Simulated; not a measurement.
```xyz
28
Lattice="3.3711 0.0000 0.0000 0.0000 3.3711 0.0000 0.0000 0.0000 33.7498" Properties=species:S:1:pos:R:3 pbc="T T T"
Ca     0.0000     0.0000    -0.0305
O      1.6856     1.6856     0.0231
Ca     1.6856     1.6856     2.4304
O      0.0000     0.0000     2.4262
Ca     0.0000     0.0000     4.8629
O      1.6856     1.6856     4.8631
Ca     1.6856     1.6856     7.2962
O      0.0000     0.0000     7.2967
Ca     0.0000     0.0000     9.7312
O      1.6856     1.6856     9.7307
Ca     1.6856     1.6856    12.1644
O      0.0000     0.0000    12.1642
Ca     0.0000     0.0000    14.5970
O      1.6856     1.6856    14.6012
Ca     1.6856     1.6856    17.0579
O      0.0000     0.0000    17.0043
Cd     0.0000     0.0000    19.4389
O      1.6856     1.6856    19.4364
Cd     1.6856     1.6856    21.8137
O      0.0000     0.0000    21.8111
Cd     0.0000     0.0000    24.1969
O      1.6856     1.6856    24.1967
Cd     1.6856     1.6856    26.5804
O      0.0000     0.0000    26.5805
Cd     0.0000     0.0000    28.9635
O      1.6856     1.6856    28.9661
Cd     1.6856     1.6856    31.3383
O      0.0000     0.0000    31.3408
```

All values below come from PBE (plane waves to 420 eV, PAW). No spin–orbit coupling; PBE gaps are too small against experiment. Its k-point mesh 9×9×1, Fermi–Dirac width 0.01 eV.

Question: This cell holds two materials in layers. Name them, and give its gap.

Answer: A (001) superlattice of 8 layers of CaO and 6 of CdO (both in the rock salt type), in-plane lattice that of CdO; the cell holds Ca8O14Cd6.
- strain of bulk CaO held on this lattice, in plane and along the normal: -1.32 %, then +0.77 %
- PBE gap of the superlattice over the mesh and listed points off it: 0.26 eV
